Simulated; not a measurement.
composition SnGe15, cell Sn4Ge60, brought to this temperature after a much hotter stage, at a temperature that wasn't checked against the liquidus, so perhaps supercooled [in the run: it was liquid; mean temperature 1001 K (target 1070 K)]; MD at a mean temperature of 1001 K and a mean pressure of -0.2 GPa, 6.4 ps sampled (in preparation the cell's shape was held), k-points: one point, (1/4, 1/4, 1/4), no spin polarisation or spin-orbit coupling.

Prepared at the same level. The atoms began on random sites, so units and networks may differ from a laboratory melt's. Atoms moved only 1.0 Å² (mean square) in the hot stage, so mixing may be incomplete. On the run's last frame a denser k-mesh moved the forces by 0.101 eV/Å rms, the static pressure by 0.15 GPa and the free energy by 10 meV/atom, which is about how far such values are converged. Warnings of the run: stress scf threshold loose, symmetry auto disabled.

Question: Predict the Ge-Ge-Ge angle, counting Ge atoms within 3.82 Å as neighbours, from PBE.

Answer: 
The Ge-Ge-Ge angle is mean 97°, spread 34°, most frequent near 52°.
